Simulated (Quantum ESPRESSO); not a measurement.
Quantum ESPRESSO run on CdIn (P1, 2 atoms in the cell): self-consistent single point.

Computed with PBEsol, GBRV 1.5 ultrasoft (PBESOL) pseudopotentials (plane waves; Quantum ESPRESSO).

The change in words: lattice scaled by 0.98. Reference geometry:
```xyz
2
Lattice="3.1401 0.0000 0.0000 -1.5701 2.7194 0.0000 0.0000 0.0000 5.7718" Properties=species:S:1:pos:R:3 pbc="T T T"
Cd     0.0219     0.0493     2.8348
In     1.5482     0.8572     0.0511
```

Reference input (self-consistent single point, DFT, PBEsol, plane waves, GBRV 1.5 ultrasoft (PBESOL) pseudopotentials): ecutwfc = 40 Ry; ecutrho = 200 Ry; occupations = smearing; smearing = fermi-dirac; degauss = 0.0036749 Ry; potentials = {Cd: cd_pbesol_v1.uspp.F.UPF, In: in_pbesol_v1.4.uspp.F.UPF}; K_POINTS = automatic 8 8 4 0 0 0; conv_thr = 1e-10 Ry; mixing_beta = 0.3. This run's input differs from it in these lines:

```diff
@@ -26,8 +26,8 @@
 CELL_PARAMETERS angstrom
-   3.1401100000     0.0000000000     0.0000000000
-  -1.5700550000     2.7194150000     0.0000000000
-   0.0000000000     0.0000000000     5.7718500000
+   3.0773080000     0.0000000000     0.0000000000
+  -1.5386540000     2.6650270000     0.0000000000
+   0.0000000000     0.0000000000     5.6564130000
 ATOMIC_POSITIONS alat
-Cd    0.0069690000    0.0156958442    0.9027684320
-In    0.4930315000    0.2729789984    0.0162837669
+Cd    0.0069690000    0.0156958450    0.9027683733
+In    0.4930315000    0.2729790114    0.0162837658
 K_POINTS automatic
```

Output, abridged:

```
     Self-consistent Calculation

     iteration #  1     ecut=    40.00 Ry     beta= 0.30

     negative rho (up, down):  2.178E-02 0.000E+00

     total energy              =    -247.30235807 Ry
     estimated scf accuracy    <       3.18009891 Ry

     iteration #  2     ecut=    40.00 Ry     beta= 0.30

     negative rho (up, down):  2.171E-02 0.000E+00

     total energy              =    -247.62463481 Ry
     estimated scf accuracy    <       0.23286411 Ry

     iteration #  3     ecut=    40.00 Ry     beta= 0.30

     negative rho (up, down):  2.183E-02 0.000E+00

     total energy              =    -247.65885267 Ry
     estimated scf accuracy    <       0.01879691 Ry

   [... 8 blocks of this kind left out ...]

     iteration # 12     ecut=    40.00 Ry     beta= 0.30

     negative rho (up, down):  2.218E-02 0.000E+00

     total energy              =    -247.65946389 Ry
     estimated scf accuracy    <          1.4E-10 Ry

     iteration # 13     ecut=    40.00 Ry     beta= 0.30

     negative rho (up, down):  2.218E-02 0.000E+00
     End of self-consistent calculation

     Number of k-points >= 100: set verbosity='high' to print the bands.

     the Fermi energy is    11.3203 ev

!    total energy              =    -247.65946389 Ry
     estimated scf accuracy    <          2.3E-11 Ry
     smearing contrib. (-TS)   =      -0.00074477 Ry
     internal energy E=F+TS    =    -247.65871912 Ry

     convergence has been achieved in  13 iterations

     negative rho (up, down):  2.218E-02 0.000E+00

     Forces acting on atoms (cartesian axes, Ry/au):

     atom    1 type  1   force =    -0.00013405   -0.00008470    0.00828849
     atom    2 type  2   force =     0.00013405    0.00008470   -0.00828849

     Total force =     0.011724     Total SCF correction =     0.000026

     negative rho (up, down):  2.218E-02 0.000E+00
          total   stress  (Ry/bohr**3)                   (kbar)     P=        7.22
   0.00003461  -0.00000640  -0.00000229            5.09       -0.94       -0.34
  -0.00000640   0.00007035  -0.00000380           -0.94       10.35       -0.56
  -0.00000229  -0.00000380   0.00004220           -0.34       -0.56        6.21

   JOB DONE.
```

The run converged in 13 iterations. Against the reference run the free energy rises by 1.0 meV/atom, the pressure goes from -2.00 to 0.72 GPa and the largest force goes from 0.155 to 0.213 eV/Å. The small energy rise doesn't fit the pressures, which are mostly negative over this compression and would have the energy fall. At these cutoffs (40 and 200 Ry) the plane-wave basis and grid change with the cell, and that error is as large as the energy change, so its sign isn't settled here.

The starting cell comes from a database of computed structures (which also holds hypothetical and non-ambient phases and stackings), without a prior relaxation at this level. Its atoms were displaced at random from the sites of space group no. 187. For this run, on top of that: lattice scaled by 0.98.

Cost on one core of a shared machine: roughly 2 min.
